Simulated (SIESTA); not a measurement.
## Variants of one calculation on CdI2 (P6_3mc, 12 atoms in the cell)

```
CELL_PARAMETERS angstrom
      4.28701     0.00000     0.00000
     -2.14351     3.71266     0.00000
      0.00000     0.00000    29.12297
ATOMIC_POSITIONS crystal
  Cd 0.33333 0.66667 0.75000
  Cd 0.66667 0.33333 0.25000
  Cd 0.33333 0.66667 0.00001
  Cd 0.66667 0.33333 0.50001
  I  0.33333 0.66667 0.19095
  I  0.66667 0.33333 0.69095
  I  0.00000 0.00000 0.80906
  I  0.00000 0.00000 0.30906
  I  0.00000 0.00000 0.05898
  I  0.00000 0.00000 0.55898
  I  0.66667 0.33333 0.94102
  I  0.33333 0.66667 0.44102
```

Base run A: GGA PBEsol, numerical atomic orbitals DZP, PseudoDojo PBEsol standard norm-conserving potentials (rewritten from UPF to PSML) (SIESTA), self-consistent single point.

Its settings: XC.functional = GGA; XC.authors = PBEsol; potentials = PseudoDojo PBEsol standard; PAO.BasisSize = DZP; PAO.EnergyShift = 0.005 Ry; MeshCutoff = 400 Ry; kgrid.MonkhorstPack = 7 7 1; OccupationFunction = FD; ElectronicTemperature = 116.05 K; MaxSCFIterations = 150; SCF.Mixer.Method = Pulay; SCF.Mixer.Weight = 0.1; SCF.Mixer.History = 6; SCF.DM.Tolerance = 1.0E-05.

The starting cell comes from a database of computed structures (which also holds hypothetical and non-ambient phases and stackings), without a prior relaxation at this level. Spin-orbit coupling is off. Values carry the incompleteness of an atom-centred basis.

ΔF is the free energy per atom less that of run A. A dash stands where there is no value to compare (another energy zero or no entropy term, no result, no spin, no clean gap, or a mesh too coarse for one). Absolute energies have different zeros for different potentials, functionals, Hubbard and dispersion terms and are not compared across them.

Run A gave: pressure (GPa) -2.02; largest force (eV/Å) 0.180; gap on the mesh (eV) 2.510; k-points 25; valence electrons 136.

Runs:
- B: kgrid.MonkhorstPack: 7 7 1 → 7 7 1 shifted by 0.0 0.0 0.5
- C: MeshCutoff: 400 Ry → 240 Ry
- D: 1 x 2 x 1 supercell, mesh divided and rounded up; kgrid.MonkhorstPack: 7 7 1 → 7 4 1
- E: PAO.BasisSize: DZP → SZ
- F: TimeReversalSymmetryForKpoints: default → false
- G: Diag.Algorithm: default → MRRR

Task: What does run E change against A?

Result: The pressure goes from -2.02 to 1.94 GPa, the largest force goes from 0.180 to 0.060 eV/Å and the gap on the mesh goes from 2.510 to 2.446 eV.

Task: What does run C change against A?

Result: The free energy drops by 1.0 meV/atom, the pressure hardly changes (-2.02 to -2.01 GPa), the largest force stays at 0.180 eV/Å and the gap on the mesh stays at 2.510 eV.

```tsv
run	ΔF (meV/atom)	pressure (GPa)	largest force (eV/Å)	gap on the mesh (eV)	k-points	valence electrons
A	0.00	-2.02	0.180	2.510	25	136
B	-0.02	-2.02	0.180	2.569	28	136
C	-1.01	-2.01	0.180	2.510	25	136
D	-0.09	-2.02	0.180	2.438	15	272
E	–	1.94	0.060	2.446	25	136
F	0.00	-2.02	0.180	2.510	49	136
G	0.00	-2.02	0.180	2.510	25	136
```
